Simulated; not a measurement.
Take KNbO3 in the cubic perovskite structure (space group Pm-3m, No. 221; a = 3.9865 Å) as the base. Axes: x, y, z lie along the cube axes.

Computed with PBEsol (plane waves to 420 eV, PAW, spin-orbit coupling left out).

A first run, uniaxial strain ε_zz = −0.45 %, gives secant values C11 ≈ 430 GPa and C12 ≈ 77 GPa from its stress. A second run applies isotropic strain +1.32 %.

Q: What does linear elasticity predict for the bulk modulus −ΔP/(ΔV/V₀) in the second run, and what does the run give?

A: Linear elasticity: (C11 + 2 C12)/3 = 190 GPa. The run gives 170 GPa; any difference comes from nonlinear terms at these strains and numerical noise.

Whether these cells are dynamically stable was not tested. Many cubic perovskites are stable only at high temperature; tilts and polar distortions were not tested. This is not the structure that KNbO3 has at room temperature and ambient pressure.

The program is an electronic-structure code.
